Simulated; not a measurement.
**HfO2: electrons 2.0×10^22 cm⁻³**

The parent structure is HfO$_{2}$ (space group P4_2/nmc, No. 137; a = 3.605 Å, c = 5.265 Å).

Modification: electron doping at 2.0×10^22 cm⁻³ (1.37 per cell), with a uniform compensating background at fixed cell and a 300 K Fermi–Dirac width.

Calculations: PBE, scalar-relativistic without spin-orbit coupling, earlier PAW set. k-mesh 13×13×9 (Γ-centred); smearing 0.0259 eV (Fermi–Dirac).

The gap between the host's bands shrinks by 1.16 eV to 3.51 eV and the largest internal atomic displacement is 0.299 Å. The Fermi level relative to the doped band's edge (positive inside the band; to 0.05 eV) comes out as +0.70 eV.

Final structure:

```yaml
crystal:
  lattice:
    - [3.60482, 0.00000, 0.00000]
    - [0.00000, 3.60482, 0.00000]
    - [0.00000, 0.00000, 5.26502]
  atoms:
    - { symbol: Hf, position: [0.00000, 0.00000, 0.00000] }
    - { symbol: Hf, position: [0.50000, 0.50000, 0.50000] }
    - { symbol: O, position: [0.00000, 0.50000, 0.25001] }
    - { symbol: O, position: [0.00000, 0.50000, 0.75001] }
    - { symbol: O, position: [0.50000, 0.00000, 0.24999] }
    - { symbol: O, position: [0.50000, 0.00000, 0.74999] }
```
Cell charge -1.36835.

Charged cell with a jellium background: band edges are those of the host's band count, energies are not comparable with the neutral cell, and many-body gap narrowing is missing. Spin-orbit coupling, missing from the scalar runs, can matter with Hf. Stability against distortions was not tested. This is not the structure that HfO2 has at room temperature and ambient pressure.
